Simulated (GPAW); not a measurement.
**How far to go with the plane-wave cutoff: Ru (P-3m1, 2 atoms in the cell)**

```xyz
2
Lattice="1.3509 -2.3399 0.0000 1.3509 2.3399 0.0000 0.0000 0.0000 4.2672" Properties=species:S:1:pos:R:3 pbc="T T T"
Ru     1.3509     0.7800     1.1168
Ru     1.3509    -0.7800     3.2004
```

Computed with PBE, GPAW PAW datasets PBE (gpaw-data 1.0.1) (plane waves; GPAW).

Base settings: mode = pw; ecut = 600 eV; xc = PBE; kpts = 5 5 3; mesh shift (steps) = 0 0 0; occupations.name = fermi-dirac; occupations.width = 0.1 eV; nbands = -6; convergence.density = 1e-05 e/electron; convergence.energy = 1e-05 eV/electron.

The second cell is the first with its lattice scaled by 0.98.

The mesh stays at the base's, so the ladder's end is converged at best in this setting alone.

Only quantities that move along the ladder and can be compared are tabulated.

The count of work is k-points × plane waves × bands × iterations; it is no time. 

The starting cell has typed, rounded lattice constants, without a prior relaxation at this level. Its lattice was rescaled by up to half a per cent. One atom was moved a little off its site on purpose. Spin polarisation is off. In the base run, with a pressure of about 6 GPa the cell is away from its equilibrium volume at this level. Without a gap this mesh is coarse (it stands for a supercell whose shortest vector is 13 Å).

Steps (ecut): 210 eV; 240 eV; 270 eV; 300 eV; 330 eV; 360 eV; 420 eV; 480 eV; 540 eV; 600 eV; 660 eV; 720 eV; 810 eV; 900 eV; 1050 eV; 1200 eV; 1440 eV.

Problem. What is the coarsest ecut that holds the pressure within 0.05 GPa of the last step, with all finer ones?

Solution. 720 eV, at 0.35 of the last step's count of work; the step before is off by 0.12 GPa.

Problem. What is the coarsest ecut that holds the forces within 0.01 eV/Å of the last step, with all finer ones?

Solution. 420 eV, at 0.14 of the last step's count of work; the step before is off by 0.011 eV/Å.

Problem. What is the coarsest ecut that holds the free energy within 1 meV/atom of the last step, with all finer ones?

Solution. 720 eV, at 0.35 of the last step's count of work; the step before is off by 1.4 meV/atom.

| ecut | free energy less the last step's (meV/atom) | energy of the compressed cell less the first (meV/atom) | pressure (GPa) | largest difference of a force vector from the last step's (eV/Å) | count of work / last |
|---|---|---|---|---|---|
| 210 eV | 829.79 | 79.01 | -0.34 | 0.028 | 0.057 |
| 240 eV | 686.58 | 92.14 | -4.07 | 0.048 | 0.072 |
| 270 eV | 530.00 | 80.20 | -6.10 | 0.036 | 0.089 |
| 300 eV | 386.50 | 75.68 | -5.66 | 0.008 | 0.10 |
| 330 eV | 272.32 | 78.75 | -4.10 | 0.031 | 0.13 |
| 360 eV | 173.76 | 80.93 | -1.69 | 0.011 | 0.15 |
| 420 eV | 63.74 | 83.10 | 2.49 | 0.005 | 0.14 |
| 480 eV | 24.78 | 82.73 | 4.36 | 0.002 | 0.20 |
| 540 eV | 9.66 | 82.74 | 5.20 | 0.001 | 0.24 |
| 600 eV | 3.85 | 82.81 | 5.56 | 0.001 | 0.30 |
| 660 eV | 1.39 | 82.80 | 5.69 | 0.001 | 0.32 |
| 720 eV | 0.50 | 82.71 | 5.76 | 0.000 | 0.35 |
| 810 eV | 0.14 | 82.70 | 5.80 | 0.002 | 0.42 |
| 900 eV | 0.06 | 82.69 | 5.80 | 0.001 | 0.57 |
| 1050 eV | 0.03 | 82.70 | 5.81 | 0.000 | 0.68 |
| 1200 eV | 0.01 | 82.70 | 5.81 | 0.000 | 0.75 |
| 1440 eV | 0.00 | 82.70 | 5.81 | 0.000 | 1.0 |

The energy difference between the two cells stays within 1 meV/atom of the last step's from 420 eV on, the total only from 720 eV on: much of the error is common to both cells and cancels.

At the lowest cutoff the pressure lies 6.2 GPa under the last step's, the usual sign of Pulay stress in an incomplete plane-wave basis.
